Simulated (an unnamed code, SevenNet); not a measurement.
# Ta2N (P-31m, No. 162; structure not from a measured cell): properties by level of theory

```
level (code)              lattice parameter a (Å)  lattice parameter c (Å)
------------------------  -----------------------  -----------------------
SevenNet-0 (SevenNet)                           …                    4.959
SevenNet-l3i5 (SevenNet)                    5.314                    4.968
PBE (unnamed code)                                5.314                    4.956
PBE-D4 (unnamed code)                                 …                        …
```

**Question.** Complete the blanks.

**Answer.** 
- SevenNet-0 (SevenNet), lattice parameter a (Å): 5.319
- PBE-D4 (unnamed code), lattice parameter a (Å): 5.291
- PBE-D4 (unnamed code), lattice parameter c (Å): 4.935

Caveats: the relaxation could not lower the start's symmetry, so the cell can be a saddle point above a distorted one (SevenNet-0, SevenNet-l3i5, PBE, PBE-D4). The unnamed code's density-functional and Hartree–Fock values are scalar-relativistic unless marked +SOC, with PAW data made under PBE.
